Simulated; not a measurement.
Starting structure for CH3 on the 1x1 (100) surface of beta Ga2O3 (cut with top plane Ga + 2 O), one in a 1x1 cell, started at the site 'top O'.

Host crystal: beta Ga2O3, with a band gap (PBE, scalar-relativistic without spin-orbit coupling).

```
CELL_PARAMETERS angstrom
      3.08342     0.00000     0.00000
      0.00000     5.87726     0.00000
      0.00000     0.00000    29.50000
ATOMIC_POSITIONS crystal
  O  0.50000 0.71473 0.32740
  O  0.50000 0.28361 0.32800
  Ga 0.00000 0.49961 0.33711
  Ga 0.50000 0.99844 0.35756
  O  0.00000 0.99641 0.39383
  O  0.00000 0.50340 0.40229
  Ga 0.50000 0.49755 0.43713
  Ga 0.00000 0.01015 0.46104
  O  0.50000 0.21809 0.46594
  O  0.50000 0.77578 0.46860
  O  0.00000 0.97675 0.53140
  O  0.00000 0.53445 0.53406
  Ga 0.50000 0.74239 0.53896
  Ga 0.00000 0.25499 0.56287
  O  0.50000 0.24913 0.59771
  O  0.50000 0.75613 0.60617
  Ga 0.00000 0.75409 0.64244
  Ga 0.50000 0.25292 0.66289
  O  0.00000 0.46892 0.67200
  O  0.00000 0.03780 0.67260
  C  0.00000 0.03780 0.72141
  H  0.33404 0.03780 0.73395
  H  0.83298 0.18957 0.73395
  H  0.83298 0.88603 0.73395
```

Computed with PBE (plane waves to 420 eV, PAW).

Slab: 24 atoms, 10.2 Å thick at the start under the adsorbate (thin: gaps and levels are the slab's own); k 6x4x1, smearing 0.01 eV, dipole-corrected; 10 atoms held, the rest relaxed; no symmetry held; spin-polarised, no spin-orbit, no U, no dispersion correction. Held atoms (counted from 1): 1, 2, 3, 4, 5, 6, 7, 8, 9, 10.

### Question
Which atoms move most when this structure relaxes, how far, and what energy is gained?

### Answer
the energy falls by 1.07 eV; the adsorbate rearranged the host. The run ends with a moment of 0.1 μB a cell, a value that depends on the mesh. At the end it is bonded to O. In PBE this state lies 0.04 eV over the lowest of the starts that converged ('top Ga', where the adsorbate is not bonded to the surface). Moves over a fifth of the largest (Å, atoms counted from 1):

```
atom     Δx     Δy    Δz
----  -----  -----  ----
O20    0.79  -0.47  0.49
H22    0.08  -0.62  0.74
C21    0.29  -0.58  0.40
H23    0.19  -0.59  0.27
H24    0.21  -0.60  0.12
Ga18  -0.11   0.16  0.08
```

Path of the relaxation:

```
step  E − E_final (eV)  largest force component (eV/Å)
----  ----------------  ------------------------------
1                1.070                           3.114
3                0.158                           0.424
6                0.066                           0.293
8                0.048                           0.111
11               0.040                           0.343
13               0.014                           0.103
16               0.001                           0.074
19               0.000                           0.025
```
